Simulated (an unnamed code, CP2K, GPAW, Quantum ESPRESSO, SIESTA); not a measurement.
## SiS2 (Ibam, 6 atoms in the cell) computed with different codes at matched settings

Self-consistent single point, at a second geometry (lattice scaled by 0.98). First geometry:

```
SiS2
1.0
   -2.94023     5.02241     2.83761
    2.94023    -5.02241     2.83761
    2.94023     5.02241    -2.83761
Si S
2 4
Direct
  0.75000   0.75000   0.00000
  0.25000   0.25000   0.00000
  0.88475   0.79856   0.68331
  0.11525   0.20144   0.31669
  0.61525   0.29856   0.91381
  0.38475   0.70144   0.08619
```

Shared settings, as the unnamed code writes them: kpoints.mp_grid.grid = 6 6 6; scf.occupations.method = fermi_dirac; scf.occupations.width = 0.02 eV. Potentials and cutoffs stand in the table.

```json
[
 {"code": "SIESTA", "model": "GGA PBE, numerical atomic orbitals DZP, PseudoDojo PBE standard norm-conserving potentials (rewritten from UPF to PSML)", "ΔF from the first geometry (meV/atom)": "4.9", "pressure (GPa)": "2.50", "largest force (eV/Å)": "0.662", "gap on the mesh (eV)": "2.964", "cutoff": "grid 400 Ry"},
 {"code": "CP2K", "model": "PBE, GPW, DZVP-MOLOPT-SR-GTH basis, GTH-PBE potentials (GTH_POTENTIALS)", "ΔF from the first geometry (meV/atom)": "-9.2", "pressure (GPa)": "0.96", "largest force (eV/Å)": "0.118", "gap on the mesh (eV)": "2.877", "cutoff": "grid 400 Ry"},
 {"code": "GPAW", "model": "PBE, GPAW PAW datasets PBE (gpaw-data 1.0.1)", "ΔF from the first geometry (meV/atom)": "-0.8", "pressure (GPa)": "1.82", "largest force (eV/Å)": "0.309", "gap on the mesh (eV)": "2.951", "cutoff": "600 eV"},
 {"code": "unnamed code", "model": "PBE, default PAW files", "ΔF from the first geometry (meV/atom)": "-4.2", "pressure (GPa)": "1.49", "largest force (eV/Å)": "0.216", "gap on the mesh (eV)": "2.954", "cutoff": "420 eV"},
 {"code": "Quantum ESPRESSO", "model": "PBE, PseudoDojo standard norm-conserving (PBE) pseudopotentials", "ΔF from the first geometry (meV/atom)": "-4.0", "pressure (GPa)": "1.51", "largest force (eV/Å)": "0.222", "gap on the mesh (eV)": "2.947", "cutoff": "60 Ry"}
]
```

Gaps are read on the mesh.

The spread over the programs that give each value: ΔF from the first geometry within 14.1 meV/atom; pressure within 1.54 GPa; largest force within 0.544 eV/Å; gap on the mesh within 0.087 eV.

SIESTA and CP2K use small atom-centred bases, whose incompleteness enters pressures, forces and empty levels differently from a plane-wave cutoff. The unnamed code's pressure is given at a fixed set of plane waves, as the other plane-wave codes print theirs.

The starting cell comes from a database of computed structures (which also holds hypothetical and non-ambient phases and stackings), without a prior relaxation at this level. Its lattice was rescaled by a random factor within 2.5 % of one. For this run, on top of that: lattice scaled by 0.98.

Keys are those of the unnamed code.
